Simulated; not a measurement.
Start of a relaxation of GaP/Ga0.5In0.5P zinc blende (001) superlattice on GaP (the alloy is one fixed pattern in a 16-atom cell, repeated, and so ordered):

```yaml
crystal:
  lattice:
    - [7.78778, 0.00000, 0.00000]
    - [0.00000, 7.78778, 0.00000]
    - [0.00000, 0.00000, 34.17590]
  atoms:
    - { symbol: Ga, position: [0.00000, 0.00000, 0.00000] }
    - { symbol: Ga, position: [0.00000, 0.50000, 0.00000] }
    - { symbol: Ga, position: [0.50000, 0.00000, 0.00000] }
    - { symbol: Ga, position: [0.50000, 0.50000, 0.00000] }
    - { symbol: P, position: [0.25000, 0.00000, 0.04027] }
    - { symbol: P, position: [0.25000, 0.50000, 0.04027] }
    - { symbol: P, position: [0.75000, 0.00000, 0.04027] }
    - { symbol: P, position: [0.75000, 0.50000, 0.04027] }
    - { symbol: Ga, position: [0.25000, 0.25000, 0.08054] }
    - { symbol: Ga, position: [0.25000, 0.75000, 0.08054] }
    - { symbol: Ga, position: [0.75000, 0.25000, 0.08054] }
    - { symbol: Ga, position: [0.75000, 0.75000, 0.08054] }
    - { symbol: P, position: [0.00000, 0.25000, 0.12081] }
    - { symbol: P, position: [0.00000, 0.75000, 0.12081] }
    - { symbol: P, position: [0.50000, 0.25000, 0.12081] }
    - { symbol: P, position: [0.50000, 0.75000, 0.12081] }
    - { symbol: Ga, position: [0.00000, 0.00000, 0.16108] }
    - { symbol: Ga, position: [0.00000, 0.50000, 0.16108] }
    - { symbol: Ga, position: [0.50000, 0.00000, 0.16108] }
    - { symbol: Ga, position: [0.50000, 0.50000, 0.16108] }
    - { symbol: P, position: [0.25000, 0.00000, 0.20134] }
    - { symbol: P, position: [0.25000, 0.50000, 0.20134] }
    - { symbol: P, position: [0.75000, 0.00000, 0.20134] }
    - { symbol: P, position: [0.75000, 0.50000, 0.20134] }
    - { symbol: Ga, position: [0.25000, 0.25000, 0.24161] }
    - { symbol: Ga, position: [0.25000, 0.75000, 0.24161] }
    - { symbol: Ga, position: [0.75000, 0.25000, 0.24161] }
    - { symbol: Ga, position: [0.75000, 0.75000, 0.24161] }
    - { symbol: P, position: [0.00000, 0.25000, 0.28188] }
    - { symbol: P, position: [0.00000, 0.75000, 0.28188] }
    - { symbol: P, position: [0.50000, 0.25000, 0.28188] }
    - { symbol: P, position: [0.50000, 0.75000, 0.28188] }
    - { symbol: Ga, position: [0.00000, 0.00000, 0.32215] }
    - { symbol: Ga, position: [0.00000, 0.50000, 0.32215] }
    - { symbol: Ga, position: [0.50000, 0.00000, 0.32215] }
    - { symbol: Ga, position: [0.50000, 0.50000, 0.32215] }
    - { symbol: P, position: [0.25000, 0.00000, 0.36242] }
    - { symbol: P, position: [0.25000, 0.50000, 0.36242] }
    - { symbol: P, position: [0.75000, 0.00000, 0.36242] }
    - { symbol: P, position: [0.75000, 0.50000, 0.36242] }
    - { symbol: Ga, position: [0.25000, 0.25000, 0.40269] }
    - { symbol: Ga, position: [0.25000, 0.75000, 0.40269] }
    - { symbol: Ga, position: [0.75000, 0.25000, 0.40269] }
    - { symbol: Ga, position: [0.75000, 0.75000, 0.40269] }
    - { symbol: P, position: [0.00000, 0.25000, 0.44296] }
    - { symbol: P, position: [0.00000, 0.75000, 0.44296] }
    - { symbol: P, position: [0.50000, 0.25000, 0.44296] }
    - { symbol: P, position: [0.50000, 0.75000, 0.44296] }
    - { symbol: Ga, position: [0.00000, 0.00000, 0.48323] }
    - { symbol: In, position: [0.00000, 0.50000, 0.48323] }
    - { symbol: In, position: [0.50000, 0.00000, 0.48323] }
    - { symbol: Ga, position: [0.50000, 0.50000, 0.48323] }
    - { symbol: P, position: [0.25000, 0.00000, 0.52629] }
    - { symbol: P, position: [0.25000, 0.50000, 0.52629] }
    - { symbol: P, position: [0.75000, 0.00000, 0.52629] }
    - { symbol: P, position: [0.75000, 0.50000, 0.52629] }
    - { symbol: Ga, position: [0.25000, 0.25000, 0.56936] }
    - { symbol: In, position: [0.25000, 0.75000, 0.56936] }
    - { symbol: Ga, position: [0.75000, 0.25000, 0.56936] }
    - { symbol: In, position: [0.75000, 0.75000, 0.56936] }
    - { symbol: P, position: [0.00000, 0.25000, 0.61242] }
    - { symbol: P, position: [0.00000, 0.75000, 0.61242] }
    - { symbol: P, position: [0.50000, 0.25000, 0.61242] }
    - { symbol: P, position: [0.50000, 0.75000, 0.61242] }
    - { symbol: Ga, position: [0.00000, 0.00000, 0.65548] }
    - { symbol: In, position: [0.00000, 0.50000, 0.65548] }
    - { symbol: In, position: [0.50000, 0.00000, 0.65548] }
    - { symbol: Ga, position: [0.50000, 0.50000, 0.65548] }
    - { symbol: P, position: [0.25000, 0.00000, 0.69855] }
    - { symbol: P, position: [0.25000, 0.50000, 0.69855] }
    - { symbol: P, position: [0.75000, 0.00000, 0.69855] }
    - { symbol: P, position: [0.75000, 0.50000, 0.69855] }
    - { symbol: Ga, position: [0.25000, 0.25000, 0.74161] }
    - { symbol: In, position: [0.25000, 0.75000, 0.74161] }
    - { symbol: Ga, position: [0.75000, 0.25000, 0.74161] }
    - { symbol: In, position: [0.75000, 0.75000, 0.74161] }
    - { symbol: P, position: [0.00000, 0.25000, 0.78468] }
    - { symbol: P, position: [0.00000, 0.75000, 0.78468] }
    - { symbol: P, position: [0.50000, 0.25000, 0.78468] }
    - { symbol: P, position: [0.50000, 0.75000, 0.78468] }
    - { symbol: Ga, position: [0.00000, 0.00000, 0.82774] }
    - { symbol: In, position: [0.00000, 0.50000, 0.82774] }
    - { symbol: In, position: [0.50000, 0.00000, 0.82774] }
    - { symbol: Ga, position: [0.50000, 0.50000, 0.82774] }
    - { symbol: P, position: [0.25000, 0.00000, 0.87081] }
    - { symbol: P, position: [0.25000, 0.50000, 0.87081] }
    - { symbol: P, position: [0.75000, 0.00000, 0.87081] }
    - { symbol: P, position: [0.75000, 0.50000, 0.87081] }
    - { symbol: Ga, position: [0.25000, 0.25000, 0.91387] }
    - { symbol: In, position: [0.25000, 0.75000, 0.91387] }
    - { symbol: Ga, position: [0.75000, 0.25000, 0.91387] }
    - { symbol: In, position: [0.75000, 0.75000, 0.91387] }
    - { symbol: P, position: [0.00000, 0.25000, 0.95694] }
    - { symbol: P, position: [0.00000, 0.75000, 0.95694] }
    - { symbol: P, position: [0.50000, 0.25000, 0.95694] }
    - { symbol: P, position: [0.50000, 0.75000, 0.95694] }
```

Computed with PBE (plane waves to 420 eV, PAW). Scalar-relativistic, without spin–orbit coupling. Its k-point mesh 3×3×1, Fermi–Dirac width 0.01 eV.

Held fixed: cell quantities a, b, angles; free forces relaxed under 0.025 eV/Å.

**Question.** What does it relax into, and how much energy is released?

**Answer.** The energy falls by 3.001 eV, and the end has space group Pma2, which the start had and the run cannot lower.

```yaml
crystal:
  lattice:
    - [7.78778, 0.00000, 0.00000]
    - [0.00000, 7.78778, 0.00000]
    - [0.00000, 0.00000, 34.29789]
  atoms:
    - { symbol: Ga, position: [0.00000, 0.00456, 0.99894] }
    - { symbol: Ga, position: [0.00000, 0.49575, 0.99988] }
    - { symbol: Ga, position: [0.50000, 0.00425, 0.99988] }
    - { symbol: Ga, position: [0.50000, 0.49544, 0.99894] }
    - { symbol: P, position: [0.24915, 0.00294, 0.03956] }
    - { symbol: P, position: [0.25085, 0.49706, 0.03956] }
    - { symbol: P, position: [0.75085, 0.00294, 0.03956] }
    - { symbol: P, position: [0.74915, 0.49706, 0.03956] }
    - { symbol: Ga, position: [0.25000, 0.25000, 0.08024] }
    - { symbol: Ga, position: [0.25000, 0.75000, 0.07905] }
    - { symbol: Ga, position: [0.75000, 0.25000, 0.08024] }
    - { symbol: Ga, position: [0.75000, 0.75000, 0.07905] }
    - { symbol: P, position: [0.00000, 0.25014, 0.12016] }
    - { symbol: P, position: [0.00000, 0.74981, 0.11937] }
    - { symbol: P, position: [0.50000, 0.24986, 0.12016] }
    - { symbol: P, position: [0.50000, 0.75019, 0.11937] }
    - { symbol: Ga, position: [0.00000, 0.99931, 0.15985] }
    - { symbol: Ga, position: [0.00000, 0.50066, 0.15985] }
    - { symbol: Ga, position: [0.50000, 0.99934, 0.15985] }
    - { symbol: Ga, position: [0.50000, 0.50069, 0.15985] }
    - { symbol: P, position: [0.25019, 0.99967, 0.19996] }
    - { symbol: P, position: [0.24981, 0.50033, 0.19996] }
    - { symbol: P, position: [0.74981, 0.99967, 0.19996] }
    - { symbol: P, position: [0.75019, 0.50033, 0.19996] }
    - { symbol: Ga, position: [0.25000, 0.25000, 0.24005] }
    - { symbol: Ga, position: [0.25000, 0.75000, 0.24005] }
    - { symbol: Ga, position: [0.75000, 0.25000, 0.24005] }
    - { symbol: Ga, position: [0.75000, 0.75000, 0.24005] }
    - { symbol: P, position: [0.00000, 0.24910, 0.28026] }
    - { symbol: P, position: [0.00000, 0.75094, 0.28006] }
    - { symbol: P, position: [0.50000, 0.25090, 0.28026] }
    - { symbol: P, position: [0.50000, 0.74906, 0.28006] }
    - { symbol: Ga, position: [0.00000, 0.99931, 0.32076] }
    - { symbol: Ga, position: [0.00000, 0.50071, 0.31974] }
    - { symbol: Ga, position: [0.50000, 0.99929, 0.31974] }
    - { symbol: Ga, position: [0.50000, 0.50069, 0.32076] }
    - { symbol: P, position: [0.25263, 0.99878, 0.36036] }
    - { symbol: P, position: [0.24737, 0.50122, 0.36036] }
    - { symbol: P, position: [0.74737, 0.99878, 0.36036] }
    - { symbol: P, position: [0.75263, 0.50122, 0.36036] }
    - { symbol: Ga, position: [0.25000, 0.25000, 0.39990] }
    - { symbol: Ga, position: [0.25000, 0.75000, 0.40109] }
    - { symbol: Ga, position: [0.75000, 0.25000, 0.39990] }
    - { symbol: Ga, position: [0.75000, 0.75000, 0.40109] }
    - { symbol: P, position: [0.00000, 0.23778, 0.43949] }
    - { symbol: P, position: [0.00000, 0.76322, 0.44128] }
    - { symbol: P, position: [0.50000, 0.26222, 0.43949] }
    - { symbol: P, position: [0.50000, 0.73678, 0.44128] }
    - { symbol: Ga, position: [0.00000, 0.00465, 0.48413] }
    - { symbol: In, position: [0.00000, 0.49700, 0.48330] }
    - { symbol: In, position: [0.50000, 0.00300, 0.48330] }
    - { symbol: Ga, position: [0.50000, 0.49535, 0.48413] }
    - { symbol: P, position: [0.23998, 0.01024, 0.52691] }
    - { symbol: P, position: [0.26002, 0.48976, 0.52691] }
    - { symbol: P, position: [0.76002, 0.01024, 0.52691] }
    - { symbol: P, position: [0.73998, 0.48976, 0.52691] }
    - { symbol: Ga, position: [0.25000, 0.25000, 0.56928] }
    - { symbol: In, position: [0.25000, 0.75000, 0.57105] }
    - { symbol: Ga, position: [0.75000, 0.25000, 0.56928] }
    - { symbol: In, position: [0.75000, 0.75000, 0.57105] }
    - { symbol: P, position: [0.00000, 0.24196, 0.60977] }
    - { symbol: P, position: [0.00000, 0.76400, 0.61752] }
    - { symbol: P, position: [0.50000, 0.25804, 0.60977] }
    - { symbol: P, position: [0.50000, 0.73600, 0.61752] }
    - { symbol: Ga, position: [0.00000, 0.01265, 0.65672] }
    - { symbol: In, position: [0.00000, 0.49232, 0.65673] }
    - { symbol: In, position: [0.50000, 0.00768, 0.65673] }
    - { symbol: Ga, position: [0.50000, 0.48735, 0.65672] }
    - { symbol: P, position: [0.23894, 0.01377, 0.69994] }
    - { symbol: P, position: [0.26106, 0.48623, 0.69994] }
    - { symbol: P, position: [0.76106, 0.01377, 0.69994] }
    - { symbol: P, position: [0.73894, 0.48623, 0.69994] }
    - { symbol: Ga, position: [0.25000, 0.25000, 0.74292] }
    - { symbol: In, position: [0.25000, 0.75000, 0.74334] }
    - { symbol: Ga, position: [0.75000, 0.25000, 0.74292] }
    - { symbol: In, position: [0.75000, 0.75000, 0.74334] }
    - { symbol: P, position: [0.00000, 0.24356, 0.78308] }
    - { symbol: P, position: [0.00000, 0.76284, 0.79015] }
    - { symbol: P, position: [0.50000, 0.25644, 0.78308] }
    - { symbol: P, position: [0.50000, 0.73716, 0.79015] }
    - { symbol: Ga, position: [0.00000, 0.01286, 0.82910] }
    - { symbol: In, position: [0.00000, 0.49278, 0.83033] }
    - { symbol: In, position: [0.50000, 0.00722, 0.83033] }
    - { symbol: Ga, position: [0.50000, 0.48714, 0.82910] }
    - { symbol: P, position: [0.23637, 0.01530, 0.87287] }
    - { symbol: P, position: [0.26363, 0.48470, 0.87287] }
    - { symbol: P, position: [0.76363, 0.01530, 0.87287] }
    - { symbol: P, position: [0.73637, 0.48470, 0.87287] }
    - { symbol: Ga, position: [0.25000, 0.25000, 0.91649] }
    - { symbol: In, position: [0.25000, 0.75000, 0.91527] }
    - { symbol: Ga, position: [0.75000, 0.25000, 0.91649] }
    - { symbol: In, position: [0.75000, 0.75000, 0.91527] }
    - { symbol: P, position: [0.00000, 0.25284, 0.95728] }
    - { symbol: P, position: [0.00000, 0.74797, 0.96181] }
    - { symbol: P, position: [0.50000, 0.24716, 0.95728] }
    - { symbol: P, position: [0.50000, 0.75203, 0.96181] }
```
